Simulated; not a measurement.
The starting structures come from a database of crystals and need not be the phases stable at ambient conditions.

 Where the default PAW files enter, the runs use the earlier of the program's two default sets.

# Evanescent states of Zn(GaSe2)2 (I-4, not sure to be the ambient phase, 7 atoms a cell, 24.2 Å³ an atom) along the normal of (001)

Computed with r2SCAN (plane waves, PAW).

No gap correction and no spin-orbit coupling.

Energies count from the valence-band top; κ is the least over a 6×6 mesh across the current.

```tsv
E (eV)	κ (1/Å)	where
0.06	0.066	Γ
0.17	0.093	Γ
0.28	0.112	Γ
0.39	0.126	Γ
0.49	(withheld)	Γ
0.60	(withheld)	Γ
0.71	(withheld)	Γ
0.82	(withheld)	Γ
0.94	(withheld)	Γ
1.04	(withheld)	Γ
1.16	(withheld)	Γ
1.26	(withheld)	Γ
1.38	(withheld)	Γ
1.49	(withheld)	Γ
1.59	(withheld)	Γ
1.71	0.116	Γ
1.81	0.099	Γ
1.93	0.074	Γ
2.04	0.019	Γ
```

Question: Complete the blanks.

Answer: 
- 0.49, κ (1/Å): 0.136
- 0.60, κ (1/Å): 0.144
- 0.71, κ (1/Å): 0.149
- 0.82, κ (1/Å): 0.153
- 0.94, κ (1/Å): 0.155
- 1.04, κ (1/Å): 0.155
- 1.16, κ (1/Å): 0.154
- 1.26, κ (1/Å): 0.151
- 1.38, κ (1/Å): 0.146
- 1.49, κ (1/Å): 0.139
- 1.59, κ (1/Å): 0.129
